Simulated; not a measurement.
The parent structure is SiC in the wurtzite structure (space group P6_3mc, No. 186; a = 3.0919 Å, c = 5.0742 Å). Axes: x lies along a and z along c of the hexagonal cell.

Method: DFT with PBE, PAW potentials and a 420 eV plane-wave cutoff, no spin-orbit coupling, earlier PAW set.

Base values:

```
Item                              Value
-----------------------------  --------
Shortest interatomic distance  189.3 pm
Smallest direct gap             3.95 eV
```

It is then changed as follows: a free-standing slab of 2 layers (8 atoms, 4 a layer) is cut normal to the y axis, with 15 Å of vacuum and the in-plane cell held at bulk.

Problem. Estimate the effect on the excess energy per area of both faces, shortest interatomic distance, change of the spacing d12 from its bulk value of 0.893 Å and smallest direct gap.

Solution. The excess energy per area of both faces (slab less bulk energy over the cell's area: twice a surface energy) is 4.40 J/m²; the shortest interatomic distance decreases by 14.8 pm to 174.5 pm; the change of the spacing d12 from its bulk value of 0.893 Å is -32.1 %; the smallest direct gap falls by 1.915 eV, from 3.95 eV to 2.03 eV.

Slab and bulk use different k-meshes, which limits the precision of the excess energy. Stability against distortions was not tested.
